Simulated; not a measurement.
Consider CsPbBr$_{3}$ in the cubic perovskite structure (space group Pm-3m, No. 221; a = 5.872 Å). Axes: x, y, z lie along the cube axes.

It is then changed as follows: uniaxial strain ε_xx = −1.33 %, all other strain components held at zero; the atoms relax in the strained cell.

Levels (PAW): PBEsol (420 eV, no spin-orbit coupling); r2SCAN (500 eV, no SOC); HSE06 (420 eV, scalar-relativistic without spin-orbit coupling).

One geometry, relaxed with PBEsol, under each level:

```tsv
level	band gap	lowest conduction level above the VBM at special points	pressure
PBEsol	1.34 eV	A 1.34 eV; R 1.91 eV; M 1.95 eV; X 2.45 eV	0.31 GPa
r2SCAN	1.80 eV	A 1.80 eV; R 2.35 eV; M 2.39 eV; X 2.88 eV	1.11 GPa
HSE06	?	?	–
```

Problem. Give the withheld HSE06 results.

Solution. 
- HSE06, band gap: 2.01 eV
- HSE06, lowest conduction level above the VBM at special points: A 2.01 eV; R 2.58 eV; M 2.63 eV; Γ 3.57 eV

Single points use the geometry relaxed with PBEsol. Their cutoffs differ, which shifts pressures a little. The hybrid gap comes from the SCF mesh plus the semilocal run's edge points and a few special points and is an upper bound. Spin-orbit coupling, missing from the scalar runs, can matter with Pb. Whether these cells are dynamically stable was not tested. Many cubic perovskites are stable only at high temperature; tilts and polar distortions were not tested. This is not the structure that CsPbBr3 has at room temperature and ambient pressure. Labels are those of the standard path for the cell's own space group.
